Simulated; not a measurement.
Start from CsSnBr3 in the cubic perovskite structure (space group Pm-3m, No. 221; a = 5.896 Å).

(Cell as relaxed with PBE.)

Levels (PAW, earlier PAW set): PBE (420 eV, no spin-orbit coupling); PBEsol (420 eV, no spin-orbit coupling).

Each level relaxes its own structure.

```csv
base,PBE,PBEsol
volume per atom,41.00 Å³,38.31 Å³
lattice parameter a,5.896 Å,5.764 Å
band gap,0.65 eV,0.22 eV
```

Perturbation: cell and atoms relaxed at a pressure of 15 GPa.

| quantity | PBE | PBEsol |
|---|---|---|
| lattice parameter a | 5.244 Å | 5.176 Å |
| band gap | zero | zero |

PBE's lattice parameter a lies 0.068 Å above PBEsol's (1.3 %); the two agree on the band gap. Neither level is exact; PBEsol is the comparison here, not a measurement.

A case with no gap was solved on a k-mesh chosen for an insulator, which is coarse for it. Load acts through the strain it causes; cell and atoms are relaxed under it. No phonon test of stability was made. No other phases were tried under pressure. The final runs are not spin-polarised. Many cubic perovskites are stable only at high temperature; tilts and polar distortions were not tested. A zero or small gap of CsSnBr3 under pressure 15 GPa and CsSnBr3 can be the functional's error rather than a property of the material.
